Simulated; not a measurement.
Starting structure for a constructed model of the (111)B surface of 3C silicon carbide, C-terminated, (√3x√3)R30° Si adatom at H3 (bottom of the slab: 3 H on 3 bottom sites).

```
CELL_PARAMETERS angstrom
      4.64569     2.68219     0.00000
     -4.64569     2.68219     0.00000
      0.00000     0.00000    27.00000
ATOMIC_POSITIONS crystal
  Si 0.00000 0.33333 0.35865
  Si 0.33333 0.00000 0.35865
  Si 0.66667 0.66667 0.35865
  C  0.00000 0.66667 0.38206
  C  0.33333 0.33333 0.38206
  C  0.66667 0.00000 0.38206
  Si 0.00000 0.66667 0.45231
  Si 0.33333 0.33333 0.45231
  Si 0.66667 0.00000 0.45231
  C  0.00000 0.00000 0.47572
  C  0.33333 0.66667 0.47572
  C  0.66667 0.33333 0.47572
  Si 0.00000 0.00000 0.54597
  Si 0.33333 0.66667 0.54597
  Si 0.66667 0.33333 0.54597
  C  0.00000 0.33333 0.56938
  C  0.33333 0.00000 0.56938
  C  0.66667 0.66667 0.56938
  Si 0.00000 0.33333 0.63963
  Si 0.33333 0.00000 0.63963
  Si 0.66667 0.66667 0.63963
  C  0.00000 0.66667 0.66304
  C  0.33333 0.33333 0.66304
  C  0.66667 0.00000 0.66304
  H  0.00000 0.33333 0.30383
  H  0.33333 0.00000 0.30383
  H  0.66667 0.66667 0.30383
  Si 0.00000 0.00000 0.69617
```

All values below come from PBE (plane waves to 420 eV, PAW).

Model: 28-atom slab, 10.6 Å thick at the start with caps and adatoms (thin: gaps and levels are the slab's own), 6x6x1 mesh, Fermi-Dirac 0.025 eV, dipole correction, 6 atoms held, the rest relaxed; start symmetry kept, larger cells not searched; spin-polarised, no spin-orbit, no U. Held atoms (counted from 1): 1, 2, 3, 4, 5, 6.

Problem. Which atoms move most when this structure relaxes, how far, and what energy is gained?

Solution. the energy falls by 1.03 eV. In PBE it is, or lies within 0.01 eV a 1x1 cell of, the lowest of the 2 structures of its composition computed so far; subsurface sites and larger cells were not tried. Moves over a fifth of the largest (Å, atoms counted from 1):

```json
[
 {"atom": "Si28", "Δx": "0.00", "Δy": "0.00", "Δz": "0.24"},
 {"atom": "C22", "Δx": "-0.09", "Δy": "0.05", "Δz": "-0.01"},
 {"atom": "C23", "Δx": "0.00", "Δy": "-0.10", "Δz": "-0.01"},
 {"atom": "C24", "Δx": "0.09", "Δy": "0.05", "Δz": "-0.01"},
 {"atom": "Si19", "Δx": "-0.07", "Δy": "0.04", "Δz": "0.00"},
 {"atom": "Si20", "Δx": "0.07", "Δy": "0.04", "Δz": "0.00"},
 {"atom": "Si21", "Δx": "0.00", "Δy": "-0.08", "Δz": "0.00"}
]
```

Path of the relaxation:

```tsv
step	E − E_final (eV)
1	1.030
2	0.085
3	0.012
4	0.000
5	0.000
6	0.000
```
